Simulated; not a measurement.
A structure of (ZnS)6/(CdS)6 wurtzite (0001) superlattice on ZnS (ZnS held in this type, which need not be the stable form) off equilibrium:

```
CELL_PARAMETERS angstrom
      3.84492     0.00000     0.00000
     -1.92246     3.32980     0.00000
      0.00000     0.00000    40.63789
ATOMIC_POSITIONS crystal
  Zn 0.33333 0.66667 0.00000
  S  0.33333 0.66667 0.05833
  Zn 0.66667 0.33333 0.07756
  S  0.66667 0.33333 0.13589
  Zn 0.33333 0.66667 0.15513
  S  0.33333 0.66667 0.21346
  Zn 0.66667 0.33333 0.23269
  S  0.66667 0.33333 0.29102
  Zn 0.33333 0.66667 0.31026
  S  0.33333 0.66667 0.36859
  Zn 0.66667 0.33333 0.38782
  S  0.66667 0.33333 0.44615
  Cd 0.33333 0.66667 0.46825
  S  0.33333 0.66667 0.53526
  Cd 0.66667 0.33333 0.55735
  S  0.66667 0.33333 0.62436
  Cd 0.33333 0.66667 0.64645
  S  0.33333 0.66667 0.71346
  Cd 0.66667 0.33333 0.73556
  S  0.66667 0.33333 0.80256
  Cd 0.33333 0.66667 0.82466
  S  0.33333 0.66667 0.89166
  Cd 0.66667 0.33333 0.91376
  S  0.66667 0.33333 0.98076
```

Computed with PBE (plane waves to 420 eV, PAW). Scalar-relativistic, without spin–orbit coupling. Its k-point mesh 9×9×1, Fermi–Dirac width 0.01 eV.

Question: What forces act on the atoms (eV/Å, in the order given), and what is the pressure?

Answer: 
| atom | Fx | Fy | Fz |
|---|---|---|---|
| Zn1 | 0.000 | 0.000 | -0.174 |
| S2 | 0.000 | 0.000 | 0.176 |
| Zn3 | 0.000 | 0.000 | -0.173 |
| S4 | 0.000 | 0.000 | 0.170 |
| Zn5 | 0.000 | 0.000 | -0.170 |
| S6 | 0.000 | 0.000 | 0.170 |
| Zn7 | 0.000 | 0.000 | -0.170 |
| S8 | 0.000 | 0.000 | 0.169 |
| Zn9 | 0.000 | 0.000 | -0.169 |
| S10 | 0.000 | 0.000 | 0.180 |
| Zn11 | 0.000 | 0.000 | -0.153 |
| S12 | 0.000 | 0.000 | -0.826 |
| Cd13 | 0.000 | 0.000 | 1.354 |
| S14 | 0.000 | 0.000 | -1.369 |
| Cd15 | 0.000 | 0.000 | 1.363 |
| S16 | 0.000 | 0.000 | -1.361 |
| Cd17 | 0.000 | 0.000 | 1.361 |
| S18 | 0.000 | 0.000 | -1.360 |
| Cd19 | 0.000 | 0.000 | 1.360 |
| S20 | 0.000 | 0.000 | -1.360 |
| Cd21 | 0.000 | 0.000 | 1.361 |
| S22 | 0.000 | 0.000 | -1.370 |
| Cd23 | 0.000 | 0.000 | 1.354 |
| S24 | 0.000 | 0.000 | -0.363 |

Pressure: 5.51 GPa.
